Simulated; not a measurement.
The starting structures come from a database of crystals and need not be the phases stable at ambient conditions.

 Where the default PAW files enter, the runs use the earlier of the program's two default sets.

Tunnelling through a barrier is set by its complex band structure: the current falls as exp(−2κd) with the smallest κ.

Data:

```
CELL_PARAMETERS angstrom
      6.21927     0.00000     0.00000
      0.00000    15.45021     0.00000
      3.10963     0.00000     1.79535
ATOMIC_POSITIONS crystal
  Ga 0.66667 0.32923 0.00000
  Ga 0.33333 0.67077 0.00000
  Ga 0.33333 0.82923 0.00000
  Ga 0.66667 0.17077 0.00000
  S  0.66667 0.89968 0.00000
  S  0.33333 0.10032 0.00000
  S  0.33333 0.39968 0.00000
  S  0.66667 0.60032 0.00000
```

Space group of this cell: P6_3/mmc. The cell was relaxed by PBE-D3(BJ); by PBEsol its mean pressure is -0.9 GPa.

Transport runs along the normal of the first two printed cell vectors, the (110) plane of the conventional cell.

No gap correction and no spin-orbit coupling; mid-gap values are interpolated between computed energies.

Problem. Predict the band gap and the smallest decay constant κ at mid-gap from PBEsol.

Solution. Gap 1.44 eV on a 16×2×16 mesh; κ = 0.160 1/Å, at the zone centre.
